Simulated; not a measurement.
Start of a relaxation of a bare Mo wire along [111], 19 atoms a period:

```yaml
crystal:
  lattice:
    - [21.50000, 0.00000, 0.00000]
    - [0.00000, 20.00000, 0.00000]
    - [0.00000, 0.00000, 2.73664]
  atoms:
    - { symbol: Mo, position: [0.25999, 0.50000, 0.66667] }
    - { symbol: Mo, position: [0.31999, 0.38828, 0.00000] }
    - { symbol: Mo, position: [0.31999, 0.61172, 0.00000] }
    - { symbol: Mo, position: [0.37999, 0.27655, 0.33333] }
    - { symbol: Mo, position: [0.37999, 0.50000, 0.33333] }
    - { symbol: Mo, position: [0.37999, 0.72345, 0.33333] }
    - { symbol: Mo, position: [0.44000, 0.38828, 0.66667] }
    - { symbol: Mo, position: [0.44000, 0.61172, 0.66667] }
    - { symbol: Mo, position: [0.50000, 0.27655, 0.00000] }
    - { symbol: Mo, position: [0.50000, 0.50000, 0.00000] }
    - { symbol: Mo, position: [0.50000, 0.72345, 0.00000] }
    - { symbol: Mo, position: [0.56000, 0.38828, 0.33333] }
    - { symbol: Mo, position: [0.56000, 0.61172, 0.33333] }
    - { symbol: Mo, position: [0.62001, 0.27655, 0.66667] }
    - { symbol: Mo, position: [0.62001, 0.50000, 0.66667] }
    - { symbol: Mo, position: [0.62001, 0.72345, 0.66667] }
    - { symbol: Mo, position: [0.68001, 0.38828, 0.00000] }
    - { symbol: Mo, position: [0.68001, 0.61172, 0.00000] }
    - { symbol: Mo, position: [0.74001, 0.50000, 0.33333] }
```

Method: PBE (plane waves to 420 eV, PAW). Mesh 1×1×22. No spin polarisation, so a magnetic state wasn't tested. One-dimensional cell, images about 11 Å apart. An idealised model, cut from the bulk lattice. Values not marked SOC lack spin–orbit coupling. Fermi–Dirac width 0.05 eV. Atoms and the period are free.

### Question
What does it relax into, and how much energy is released?

### Answer
The free energy falls by 1.591 eV a period.

```yaml
crystal:
  lattice:
    - [21.50000, 0.00000, 0.00000]
    - [0.00000, 20.00000, 0.00000]
    - [0.00000, 0.00000, 2.67242]
  atoms:
    - { symbol: Mo, position: [0.26792, 0.50000, 0.65886] }
    - { symbol: Mo, position: [0.32140, 0.38915, 0.00001] }
    - { symbol: Mo, position: [0.32140, 0.61085, 0.00001] }
    - { symbol: Mo, position: [0.38396, 0.28394, 0.34113] }
    - { symbol: Mo, position: [0.37835, 0.50000, 0.33158] }
    - { symbol: Mo, position: [0.38396, 0.71606, 0.34113] }
    - { symbol: Mo, position: [0.43917, 0.38674, 0.66843] }
    - { symbol: Mo, position: [0.43917, 0.61326, 0.66843] }
    - { symbol: Mo, position: [0.50000, 0.27831, 0.00000] }
    - { symbol: Mo, position: [0.50000, 0.50000, 0.00000] }
    - { symbol: Mo, position: [0.50000, 0.72169, 0.00000] }
    - { symbol: Mo, position: [0.56083, 0.38674, 0.33157] }
    - { symbol: Mo, position: [0.56083, 0.61326, 0.33157] }
    - { symbol: Mo, position: [0.61604, 0.28394, 0.65887] }
    - { symbol: Mo, position: [0.62165, 0.50000, 0.66842] }
    - { symbol: Mo, position: [0.61604, 0.71606, 0.65887] }
    - { symbol: Mo, position: [0.67860, 0.38915, 0.99999] }
    - { symbol: Mo, position: [0.67860, 0.61085, 0.99999] }
    - { symbol: Mo, position: [0.73208, 0.50000, 0.34114] }
```
